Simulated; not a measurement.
Structure of amorphous Ti16O32 (periodic cell): The frame is taken from the quench, at a set temperature of 300 K (mean kinetic temperature of the stretch 342 K), run with the CHGNet potential and a short-range wall. O atoms were pushed apart under 1.9 Å during the dynamics, to hinder bonds among them. The volume is set by the preparation, not predicted. It is a model cell: composition and starting density were chosen by hand, and all elements were melted together. The stretch lasted under a few ps.

```xyz
48
Lattice="8.2638 0.0000 0.0000 0.0000 8.2638 0.0000 0.0000 0.0000 8.2638" Properties=species:S:1:pos:R:3 pbc="T T T"
Ti     2.6866     2.4092     5.3322
Ti     6.5038     0.9221     1.7167
Ti     7.7971     3.9198     5.2580
Ti     6.7864     6.6723     5.9711
Ti     2.7008     5.2680     4.0430
Ti     0.9903     8.1677     4.1228
Ti     3.6154     6.6969     6.7541
Ti     3.5663     1.8450     2.2531
Ti     5.8377     1.0973     6.6710
Ti     0.5359     2.6647     2.1745
Ti     2.1516     7.4617     1.2922
Ti     2.5683     4.1428     0.1319
Ti     7.6413     5.6165     0.4750
Ti     0.9029     0.9214     7.5590
Ti     5.6030     4.2024     3.3833
Ti     5.0774     6.5533     1.4179
O      4.2848     5.7019     3.0647
O      6.4796     7.4453     2.1032
O      4.2604     2.0418     6.1365
O      3.8826     3.2045     0.8094
O      7.7188     5.2035     6.8853
O      3.9416     8.1730     1.7019
O      2.5786     6.6661     5.1886
O      7.9567     6.9464     4.6755
O      3.9247     3.6525     4.1452
O      2.1547     3.3081     2.4282
O      2.8055     1.0923     3.7744
O      4.9988     7.7552     5.7763
O      5.4558     2.0940     2.7260
O      5.3983     1.0857     0.1668
O      1.9221     1.1351     1.2157
O      5.4925     6.4072     7.9060
O      7.9400     1.7000     0.6768
O      8.1893     0.9982     3.0886
O      0.5749     4.3239     1.0061
O      6.0988     4.9434     4.8909
O      2.4118     7.9851     7.4804
O      6.2208     4.9714     1.6430
O      1.8555     2.5085     7.2207
O      1.3602     3.8931     4.9293
O      3.0731     5.9246     0.6159
O      0.3648     7.0481     0.6344
O      7.4190     8.1750     6.9343
O      7.1643     2.4356     6.0346
O      3.2974     4.8421     6.7625
O      1.1259     1.0318     5.5667
O      1.7236     6.5596     2.8596
O      7.6300     3.4527     3.3677
```

All values below come from PBE, scalar-relativistic without spin-orbit coupling (plane waves to 420 eV, PAW). Sampling: one k-point at (1/4, 1/4, 1/4); Fermi-Dirac width 0.02 eV; no spin polarisation.

Q: What static pressure (without the ions' kinetic part) does the frame have on this sampling and cutoff?

A: -5.6 kbar

Q: What forces act on the atoms?

A: 
| atom | Fx | Fy | Fz |
|---|---|---|---|
| Ti1 | 0.93 | -0.79 | 0.73 |
| Ti2 | 0.06 | 1.14 | -0.74 |
| Ti3 | -0.14 | -1.33 | 1.05 |
| Ti4 | -1.06 | 0.61 | 1.01 |
| Ti5 | 0.20 | -0.17 | -1.03 |
| Ti6 | 0.35 | 0.30 | 0.04 |
| Ti7 | -0.24 | -0.31 | 1.33 |
| Ti8 | -0.11 | -0.27 | -1.08 |
| Ti9 | -1.42 | 1.16 | 0.43 |
| Ti10 | 0.10 | -0.26 | -1.05 |
| Ti11 | 0.77 | 0.17 | -0.48 |
| Ti12 | 0.58 | -1.13 | -0.41 |
| Ti13 | -0.32 | -1.82 | 0.12 |
| Ti14 | 0.90 | 0.87 | -0.22 |
| Ti15 | -1.28 | -0.88 | -2.33 |
| Ti16 | -2.26 | -0.66 | 0.32 |
| O17 | 0.26 | 0.02 | -0.12 |
| O18 | 0.39 | 0.19 | 0.24 |
| O19 | 0.04 | -0.49 | -0.29 |
| O20 | -0.06 | 0.12 | -0.17 |
| O21 | -0.08 | 0.41 | -0.75 |
| O22 | 0.00 | -0.71 | 0.60 |
| O23 | -0.17 | 0.18 | -0.33 |
| O24 | 0.34 | 0.10 | -0.40 |
| O25 | -1.10 | -0.54 | 0.44 |
| O26 | 0.37 | 0.39 | 0.71 |
| O27 | -0.60 | 0.52 | 1.08 |
| O28 | 1.61 | -0.78 | 0.54 |
| O29 | -0.12 | 0.02 | 0.05 |
| O30 | 1.38 | 0.02 | -0.84 |
| O31 | -0.41 | -0.22 | 0.20 |
| O32 | 0.21 | 0.03 | -0.64 |
| O33 | -0.91 | 0.33 | -0.24 |
| O34 | 0.35 | -0.82 | 0.22 |
| O35 | -0.18 | 0.32 | -1.33 |
| O36 | 1.36 | 0.82 | 1.23 |
| O37 | -0.04 | -0.62 | -0.02 |
| O38 | 0.20 | -0.39 | 0.62 |
| O39 | -0.26 | 0.79 | 0.44 |
| O40 | 0.91 | 0.79 | 0.00 |
| O41 | 0.39 | 0.81 | 0.35 |
| O42 | 0.92 | 1.09 | 0.00 |
| O43 | -0.25 | -0.20 | -0.71 |
| O44 | -0.36 | 0.48 | -0.10 |
| O45 | -0.09 | -0.09 | -0.27 |
| O46 | 0.22 | -0.72 | -0.07 |
| O47 | -0.03 | 0.26 | 0.86 |
| O48 | -1.36 | 1.28 | 1.01 |
(forces in eV/Å)
